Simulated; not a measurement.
This concerns the energy of one form of Na over another. The value is E(A) − E(B), in meV per atom.

A: Na (hcp, P6₃/mmc), 2 atoms in the cell; this is a cell from a database of computed structures that this text hasn't matched to a measured one, k-point mesh 18×18×10 on the run's own vectors.
```
Na
1.0
    3.74252     0.00000     0.00000
   -1.87126     3.24112     0.00000
    0.00000     0.00000     6.12253
Na
2
Direct
  0.33333   0.66667   0.25000
  0.66667   0.33333   0.75000
```

B: Na (bcc, Im-3m), 1 atom in the cell, k-point mesh 20×20×20 on the run's own vectors.
```xyz
1
Lattice="-2.1040 2.1040 2.1040 2.1040 -2.1040 2.1040 2.1040 2.1040 -2.1040" Properties=species:S:1:pos:R:3 pbc="T T T"
Na     0.0000     0.0000     0.0000
```

Computed with an electronic-structure code (plane waves, PAW), the program's default PAW set, cutoff 420 eV. The structures are at rest with PBE. Neutral cells; Fermi-Dirac smearing of at most 0.10 eV in the solids, energies taken to zero width. A dispersion term (D3(BJ), or D4 for r2SCAN) was computed beside these levels and is taken off wherever the name lacks it. Static lattices, no vibrational contributions.

Problem. What value does PBE give?

Solution. -1 meV/atom for A less B, too close to call.

The program is a code for electronic structure.
